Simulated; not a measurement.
Worked example: self-consistent single point of Ca3BiP (P4mm, 5 atoms in the cell) in the unnamed code.

Computed with PBEsol, default PAW files made with PBE (plane waves; the unnamed code).

The change in words: lattice scaled by 0.98; kpoints.mp_grid.grid: 5 5 5 → 4 4 4; scf.occupations.width: 0.1 eV → 0.05 eV. Reference geometry:
```
CELL_PARAMETERS angstrom
      5.40122     0.00000     0.00000
      0.00000     5.40122     0.00000
      0.00000     0.00000     5.40122
ATOMIC_POSITIONS crystal
  Ca 0.00926 0.50000 0.50000
  Ca 0.50000 0.00000 0.50000
  Ca 0.50000 0.50000 0.00000
  Bi 0.00000 0.00000 0.00000
  P  0.50000 0.50000 0.50000
```

Reference input (self-consistent single point, DFT, PBEsol, plane waves, default PAW files made with PBE): basis.ecutwfc = 420 eV; kpoints.mp_grid.grid = 5 5 5; hamiltonian.xc = pbesol; hamiltonian.pseudopotentials = {kind: paw} (the program's default PAW files); scf.occupations.method = fermi_dirac; scf.occupations.width = 0.1 eV. This run's input differs from it in these lines:

Unnamed-code input:
```diff
@@ -3,5 +3,5 @@
   lattice:
-    - [5.401218, 0.000000, 0.000000]
-    - [0.000000, 5.401218, 0.000000]
-    - [0.000000, 0.000000, 5.401218]
+    - [5.293194, 0.000000, 0.000000]
+    - [0.000000, 5.293194, 0.000000]
+    - [0.000000, 0.000000, 5.293194]
   atoms:
@@ -15,3 +15,3 @@
 kpoints:
-  mp_grid: { grid: [5, 5, 5] }
+  mp_grid: { grid: [4, 4, 4] }
 hamiltonian:
@@ -20,3 +20,3 @@
 scf:
-  occupations: { method: fermi_dirac, width: 0.1 }
+  occupations: { method: fermi_dirac, width: 0.05 }
 output:
```

Output, abridged:

```
SCF iter   1: F=—  HF=-18368.162948 eV  |F-HF|=—  |Δ(HF+E_count)|=         —  Δρ=2.98e-3  dr2=2.51e-2  ethr=1.77e-3  ⟨swp⟩=12.3  Hψ=3063  notcnv=0
all-band conjugate gradients solve this SCF's bands
preconditioner: auto → Resta (q_TF=auto, 2.276 Å⁻¹)
SCF iter   2: F=—  HF=-18368.157994 eV  |F-HF|=—  |Δ(HF+E_count)|=   4.95e-3  Δρ=1.50e-3  dr2=6.18e-3  ethr=5.02e-5  ⟨swp⟩=2.3  Hψ=858  notcnv=0  defer=6
SCF iter   3: F=—  HF=-18368.156560 eV  |F-HF|=—  |Δ(HF+E_count)|=   1.43e-3  Δρ=3.22e-4  dr2=1.51e-4  ethr=1.24e-5  ⟨swp⟩=2.1  Hψ=715  notcnv=0  defer=6
SCF iter   4: F=—  HF=-18368.156592 eV  |F-HF|=—  |Δ(HF+E_count)|=   3.20e-5  Δρ=9.88e-5  dr2=2.99e-5  ethr=3.02e-7  ⟨swp⟩=3.1  Hψ=1036  notcnv=0  defer=6
SCF iter   5: F=—  HF=-18368.156503 eV  |F-HF|=—  |Δ(HF+E_count)|=   8.90e-5  Δρ=1.90e-5  dr2=3.80e-7  ethr=5.99e-8  ⟨swp⟩=2.2  Hψ=746  notcnv=0  defer=6
SCF iter   6: F=-18368.156504 eV  HF=-18368.156504 eV  |F-HF|=2.02e-8  |Δ(HF+E_count)|=   2.93e-7  Δρ=5.51e-6  dr2=3.35e-8  ethr=2.00e-10  ⟨swp⟩=10.4  Hψ=2793  notcnv=0
SCF 1 converged in 6 iterations: F = -18368.156504 eV  dr2 = 3.35e-8
Free energy (F): -18368.156504 eV
Internal energy: -18368.154619 eV  (E = F + TS)
E sigma→0 (E₀):  -18368.155562 eV
Entropy (-TS):   -0.001884 eV (-0.377 meV/atom)
Fermi energy:    7.584820 eV
--- Forces (eV/Å), atoms counted from 1 ---
  atom   1  Ca    -0.54253843     0.00000000     0.00000000
  atom   2  Ca     0.05614597    -0.00000000     0.00000000
  atom   3  Ca     0.05614597    -0.00000000     0.00000000
  atom   4  Bi     0.01348237     0.00000000     0.00000000
  atom   5  P      0.41676286    -0.00000000     0.00000000
--- Stress (GPa, compression-positive) ---
        1.530434      -0.000000       0.000000
       -0.000000       1.436992       0.000000
        0.000000       0.000000       1.436992
  P = ⅓ Tr σ = 1.4681 GPa (14.681 kbar)
  The stress holds the Pulay correction. Without it, at fixed plane waves, as pw.x and ABINIT print it: P = 1.4588 GPa
```

The run converged in 6 iterations. Against the reference run the free energy rises by 5.4 meV/atom, the pressure goes from -0.99 to 1.47 GPa and the largest force goes from 0.462 to 0.543 eV/Å. These differences mix the compression with the coarser k-mesh and the narrower smearing, so the small energy difference in particular isn't the cost of compression alone.

The starting cell comes from a database of computed structures (which also holds hypothetical and non-ambient phases and stackings), without a prior relaxation at this level. Its lattice was rescaled by up to half a per cent. One atom was moved a little off its site on purpose. For this run, on top of that: lattice scaled by 0.98. The unnamed code's pressure includes its estimate of the finite-basis (Pulay) stress.
